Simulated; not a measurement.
The reference is NaF in the rock salt structure (space group Fm-3m, No. 225; a = 4.702 Å). Axes: x, y, z lie along the cube axes.

Level of theory: PBE (PAW; 420 eV plane waves; no SOC).

A first run, uniaxial strain ε_zz = +2.15 %, gives secant values C11 ≈ 78 GPa and C12 ≈ 21 GPa from its stress. A second run applies isotropic strain −1.58 %.

Question: What does linear elasticity predict for the bulk modulus −ΔP/(ΔV/V₀) in the second run, and what does the run give?

Answer: Linear elasticity: (C11 + 2 C12)/3 = 40 GPa. The run gives 51 GPa; any difference comes from nonlinear terms at these strains and numerical noise.

Whether these cells are dynamically stable was not tested.
